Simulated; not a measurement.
System: L1₂ (Cu3Au-type) Pt₃Co. Method: PBE-D4 (plane waves, PAW).

Run with plane-wave cutoff 520 eV, 14×14×14 k mesh, Fermi–Dirac smearing 0.05 eV, spin-polarised with parallel moments, scalar-relativistic PAW data made under PBE.

Pressure at four volumes; x = ln(V/14.255 Å³). One pressure is withheld.

```tsv
V (Å³/atom)	x	P (GPa)
13.400	-0.0619	?
13.685	-0.0408	11.35
14.255	0.0000	0.00
15.110	0.0582	-12.44
```

### Question
Pass a parabola P(x) through the three rows shown, estimate the bulk modulus and its pressure derivative near zero pressure, and predict the withheld pressure.

### Answer
Slopes between the rows: (0.00 − (11.35))/(0.0000 − (-0.0408)) = -278.19 and (-12.44 − (0.00))/(0.0582 − (0.0000)) = -213.75 GPa. Their difference over the span 0.0990 is c = 64.44/0.0990 = 650.9 GPa, so P(x) = 11.35 + (-278.19)(x − (-0.0408)) + 650.9 (x − (-0.0408))(x − (0.0000)). At the middle row B = −dP/dx = −[-278.19 + 650.9 × 0.0408] = 251.6 GPa, and B′ = dB/dP = 2c/B = 5.2. At x = -0.0619 the parabola gives 18.07 GPa; the run gives 18.20 GPa. The Birch–Murnaghan fit to the energies at all volumes has B0 = 249 GPa and B′ = 5.3.

Spin–orbit coupling is not included.

The program is a first-principles code.
